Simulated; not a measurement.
The starting structures come from a database of crystals and need not be the phases stable at ambient conditions.

By PBEsol, the system below comes out a metal.

Input:

```yaml
crystal:
  lattice:
    - [5.20950, 0.00000, 0.00000]
    - [-2.60475, 4.51156, 0.00000]
    - [0.00000, 0.00000, 2.91556]
  atoms:
    - { symbol: Ta, position: [0.00000, 0.00000, 0.00000] }
    - { symbol: Ta, position: [0.33333, 0.66667, 0.50000] }
    - { symbol: Ta, position: [0.66667, 0.33333, 0.50000] }
    - { symbol: N, position: [0.00000, 0.50000, 0.00000] }
    - { symbol: N, position: [0.50000, 0.00000, 0.00000] }
    - { symbol: N, position: [0.50000, 0.50000, 0.00000] }
```

The cell was relaxed by PBE-D3(BJ); by PBEsol it stands under a pressure of -2.1 GPa.

The current flows along the normal of the first two printed cell vectors, the (001) plane of the conventional cell. No spin-orbit coupling; the value is a mean over 0.1 eV about the Fermi level.

Problem. State the ballistic conductance per area according to the program with PBEsol.

Solution. 0.30 × 10¹⁵ S/m² for both spins.
